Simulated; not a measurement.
Start from TiO2 in the anatase structure (space group I4_1/amd, No. 141; a = 3.7697 Å, c = 9.5521 Å).

It is then changed as follows: a hydrostatic pressure of 10 GPa.

Levels (PAW): PBEsol (420 eV, no SOC); HSE06 (420 eV, spin-orbit coupling left out).

The geometry is relaxed with PBEsol.

| Quantity | Value |
|---|---|
| PBEsol band gap | 2.00 eV |

Question: How does going to HSE06 change the band gap?

Answer: The band gap increases by 1.56 eV, from 2.00 eV to 3.56 eV.

Single points use the geometry relaxed with PBEsol. HSE06 gaps are upper bounds (no full band path). Load acts through the strain it causes; cell and atoms are relaxed under it. No phonon test of stability was made. No other phases were tried under pressure. The base started in C2/c and relaxed to I4_1/amd at this level. All final runs are without spin polarisation.
